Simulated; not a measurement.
## Convergence series on As2Pt (Pa-3, 12 atoms in the cell)

```
CELL_PARAMETERS angstrom
      6.06062     0.00000     0.00000
      0.00000     6.06062     0.00000
      0.00000     0.00000     6.06062
ATOMIC_POSITIONS crystal
  As 0.38409 0.38409 0.38409
  As 0.61591 0.61591 0.61591
  As 0.11591 0.61591 0.88409
  As 0.88409 0.38409 0.11591
  As 0.88409 0.11591 0.61591
  As 0.11591 0.88409 0.38409
  As 0.61591 0.88409 0.11591
  As 0.38409 0.11591 0.88409
  Pt 0.00000 0.00000 0.00000
  Pt 0.50000 0.00000 0.50000
  Pt 0.50000 0.50000 0.00000
  Pt 0.00000 0.50000 0.50000
```

Method: PBEsol, PAW files made with PBE (plane waves).

The starting cell comes from a database of computed structures (which also holds hypothetical and non-ambient phases and stackings), without a prior relaxation at this level. Its lattice was rescaled by a random factor within 2.5 % of one. Spin-orbit coupling is off. In the base run, with a pressure of about -6 GPa the cell is away from its equilibrium volume at this level. The program's pressure includes its estimate of the finite-basis (Pulay) stress. The shifted mesh does not hold Γ, so a gap read on it misses any band edge there.

Held fixed: kpoints.mp_grid.grid = 3 3 3; kpoints.mp_grid.shift = 0.5 0.5 0.5; hamiltonian.xc = pbesol; hamiltonian.pseudopotentials = {kind: paw} (the program's default PAW files); scf.occupations.method = cold; scf.occupations.width = 0.0073 Ry.

ΔF is the free energy per atom less that of the last row (61.7 Ry).

The first pressure column holds the program's estimate of the finite-basis (Pulay) stress, which hides part of the cutoff error; the other is without it.

| basis.ecutwfc | ΔF (meV/atom) | pressure (GPa) | largest force (eV/Å) | gap on the mesh (eV) | pressure at a fixed set of plane waves (GPa) | plane waves |
|---|---|---|---|---|---|---|
| 12.5 Ry | 17523.6 | 3.30 | 0.132 | 0.488 | -532.86 | 1141 |
| 15.4 Ry | 4706.6 | -5.28 | 0.374 | 0.489 | -214.40 | 1551 |
| 18.4 Ry | 953.3 | -7.52 | 0.400 | 0.624 | -64.65 | 2007 |
| 21.7 Ry | 122.0 | -5.34 | 0.182 | 0.685 | -15.53 | 2553 |
| 24.6 Ry | ? | -5.59 | 0.208 | 0.689 | -7.06 | 3071 |
| 27.9 Ry | ? | -5.68 | 0.215 | 0.691 | -5.82 | 3743 |
| 30.9 Ry | 1.58 | -5.70 | 0.214 | 0.691 | -5.75 | 4385 |
| 35.6 Ry | 0.65 | -5.71 | 0.214 | 0.691 | -5.73 | 5449 |
| 40.1 Ry | 0.31 | -5.71 | 0.214 | 0.692 | -5.72 | 6451 |
| 46.3 Ry | 0.11 | -5.71 | 0.215 | 0.692 | -5.72 | 8025 |
| 54 Ry | 0.03 | -5.72 | 0.215 | 0.692 | -5.72 | 10059 |
| 61.7 Ry | 0.00 | -5.72 | 0.215 | 0.692 | -5.72 | 12293 |

**Question.** What belongs in the gaps?

**Answer.** 
- 24.6 Ry, ΔF (meV/atom): 15.2
- 27.9 Ry, ΔF (meV/atom): 2.9

Keys are those of the program.
